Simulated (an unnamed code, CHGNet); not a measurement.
For quartz-high SiO₂ (high-temperature phase), the machine-learned potential CHGNet 0.3.0 (trained on PBE and PBE+U data) gives:

| Property | Value |
|---|---|
| lattice parameter a | 5.123 Å |
| lattice parameter c | 5.567 Å |

Q: What does HSE06 in the unnamed code (plane waves, PAW) give for the same quantities?

A: 
- lattice constant a: 5.064 Å (falls by 1.2 %)
- lattice parameter c: 5.542 Å (drops by 0.4 %)

Changes are worked out from the printed values.

Unless a cell is named, each level is at its own relaxed cell (CHGNet 0.3.0 14.06, HSE06 13.67 Å³/atom).

Caveats: symmetry holds this phase in the static calculation, where it need not be a minimum (HSE06). The unnamed code's density-functional and Hartree–Fock values are scalar-relativistic unless marked +SOC, with PAW data made under PBE.

The unnamed code is an electronic-structure program.
